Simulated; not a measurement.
Competing hops of N vacancy in Ta3N5 (Cmcm), charge state +3

Defect: N vacancy in Ta3N5 (Cmcm), charge state +3. The numbers are results of PBE, PAW (plane waves to 420 eV), not measurements.

Cell of 96 host sites held at the relaxed PBE lattice; the Γ point alone; Fermi-Dirac width 0.01 eV, spin-restricted; finite-size errors left in. Energies are static. Spin-orbit coupling is left out. The charge state is imposed; whether it is stable for some Fermi level was not computed. Forms of the defect that were not tried may lie lower.

Barriers: single points on a 2×2×2 k-point mesh shifted by half a step at the bands' geometries (they differ from the bands' own by up to 0.18 eV, and are uncertain by about as much).

```
Route                                                   Start site over the lowest site run (eV)  Hop (Å)  Forward barrier (eV)  Backward barrier (eV)                              Neighbours at the start    Neighbours at the saddle                         Saddle order  Forward, on the band's own sampling (eV)
------------------------------------------------------  ----------------------------------------  -------  --------------------  ---------------------  ---------------------------------------------------  --------------------------  -----------------------------------  ----------------------------------------
one N atom jumps into the vacancy from a nearby N site                                      0.00     1.90                  0.28                   0.28                           2 Ta at 1.93, Ta at 2.46 Å              2 Ta at 1.86 Å                          first order                                      0.14
one N atom jumps into the vacancy from a nearby N site                                      0.00     2.47                  1.08                   1.08                 Ta at 1.96, Ta at 2.01, Ta at 2.20 Å  Ta at 1.93, 2 Ta at 2.31 Å  inconclusive, on a symmetry element                                      1.03
one N atom jumps into the vacancy from a nearby N site                                      0.42     2.28                  0.77                   0.60     Ta at 2.04, Ta at 2.07, Ta at 2.25, Ta at 2.44 Å    Ta at 1.89, Ta at 1.90 Å                          first order                                      0.74
one N atom jumps into the vacancy from a nearby N site                                      0.00     2.34                  1.71                   1.29  4 N at 2.70; Ta at 2.10, 2 Ta at 2.14, Ta at 2.17 Å    Ta at 1.88, Ta at 1.90 Å                          first order                                      1.89
one N atom jumps into the vacancy from a nearby N site                                      0.42     2.49                  1.40                   1.40     Ta at 2.05, Ta at 2.14, Ta at 2.18, Ta at 2.21 Å              2 Ta at 1.89 Å  inconclusive, on a symmetry element                                      1.26
```

Paths come from nudged elastic bands with a climbing image. Of the routes that converged and passed our checks, the lowest saddle point lies 0.28 eV above the lowest of the sites run (one N atom jumps into the vacancy from a nearby N site); other sites, such as split forms, and other routes may lie lower. A band can be held on a symmetry element, so unchecked saddle points there may be too high.
